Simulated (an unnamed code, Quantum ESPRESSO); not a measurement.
An unnamed-code input for a self-consistent single point of YbIn5Rh (P4/mmm, 7 atoms in the cell) (DFT, LDA (PW92), plane waves, PAW files made with PBE):

Unnamed-code input:
```yaml
# YbIn5Rh
crystal:
  lattice:
    - [4.68710000, 0.00000000, 0.00000000]
    - [0.00000000, 4.68710000, 0.00000000]
    - [0.00000000, 0.00000000, 7.55496000]
  atoms:
    - { symbol: Yb, position_ang: [0.00000000, 0.00000000, 0.00000000] }
    - { symbol: In, position_ang: [2.34355000, 2.34355000, 0.00000000] }
    - { symbol: In, position_ang: [2.34355000, 0.00000000, 2.26656355] }
    - { symbol: In, position_ang: [2.34355000, 0.00000000, 5.28839645] }
    - { symbol: In, position_ang: [0.00000000, 2.34355000, 2.26656355] }
    - { symbol: In, position_ang: [0.00000000, 2.34355000, 5.28839645] }
    - { symbol: Rh, position_ang: [0.00000000, 0.00000000, 3.77748000] }
basis:
  ecutwfc: 420.0
kpoints:
  mp_grid: { grid: [5, 5, 3] }
hamiltonian:
  xc: lda
  pseudopotentials: { paw: { folder: ./paw }, kind: paw }
scf:
  occupations: { method: gaussian, width: 0.1 }
output:
  forces: true
  eigenvalues: true
  stress: true
```

### Question
Write the same calculation as an input for Quantum ESPRESSO.

### Answer
One input that does it (others would too):

```fortran
&control
   calculation = 'scf'
   prefix = 'run'
   outdir = './tmp/'
   pseudo_dir = './'
   tprnfor = .true.
   tstress = .true.
/
&system
   ibrav = 0
   celldm(1) = 8.85733532
   nat = 7
   ntyp = 3
   ecutwfc = 60
   ecutrho = 480
   occupations = 'smearing'
   smearing = 'gauss'
   degauss = 0.0073499
   input_dft = 'pz'
/
&electrons
   conv_thr = 1.0d-10
   mixing_beta = 0.7
/
ATOMIC_SPECIES
Yb   173.0540  Yb.GGA-PBE-paw-v1.0.UPF
In   114.8180  In.pbe-dn-rrkjus_psl.0.2.2.UPF
Rh   102.9055  Rh_ONCV_PBE-1.0.oncvpsp.upf
ATOMIC_POSITIONS crystal
Yb    0.00000000    0.00000000    0.00000000
In    0.50000000    0.50000000    0.00000000
In    0.50000000    0.00000000    0.30001000
In    0.50000000    0.00000000    0.69999000
In    0.00000000    0.50000000    0.30001000
In    0.00000000    0.50000000    0.69999000
Rh    0.00000000    0.00000000    0.50000000
K_POINTS automatic
5 5 3  0 0 0
CELL_PARAMETERS alat
   1.00000000     0.00000000     0.00000000
   0.00000000     1.00000000     0.00000000
   0.00000000     0.00000000     1.61186235
```

Basis, cutoffs, solver keys and any potentials are the target program's own. This input uses DFT, LDA (PZ), plane waves, SSSP 1.1.2 efficiency (PBE) pseudopotentials. LDA parametrisations can differ slightly between programs.

The starting cell comes from a database of computed structures (which also holds hypothetical and non-ambient phases and stackings), without a prior relaxation at this level.
